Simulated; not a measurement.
# GaP: response to strain

Base system: GaP in the zinc blende structure (space group F-43m, No. 216; a = 5.506 Å). Axes: x, y, z lie along the cube axes.

Strains are applied to the cell and any free atomic positions relax.

Levels (PAW, earlier PAW set): PBE (420 eV, no spin-orbit coupling); r2SCAN (500 eV, without spin-orbit coupling).

The base cell above is that of PBE; each level relaxes its own structures.

```csv
case,"shift of the gap caused by the change, PBE","shift of the gap caused by the change, r2SCAN"
isotropic strain +3.49 %,-0.81 eV,-0.38 eV
uniaxial strain ε_xx = +0.28 %,-0.03 eV,…
uniaxial strain ε_zz = +3.92 %,-0.39 eV,…
"strain tensor (xx, yy, zz, yz, xz, xy) = (−1.79, −1.00, +1.33, +1.34, +0.10, +0.93) %",-0.32 eV,-0.38 eV
```

**Question.** Complete the table.

**Answer.** 
- uniaxial strain ε_xx = +0.28 %, shift of the gap caused by the change, r2SCAN: -0.01 eV
- uniaxial strain ε_zz = +3.92 %, shift of the gap caused by the change, r2SCAN: -0.13 eV

The two levels differ by at most about 0.44 eV. They disagree on the order of strain tensor (xx, yy, zz, yz, xz, xy) = (−1.79, −1.00, +1.33, +1.34, +0.10, +0.93) % and uniaxial strain ε_zz = +3.92 %.

Whether these cells are dynamically stable was not tested.
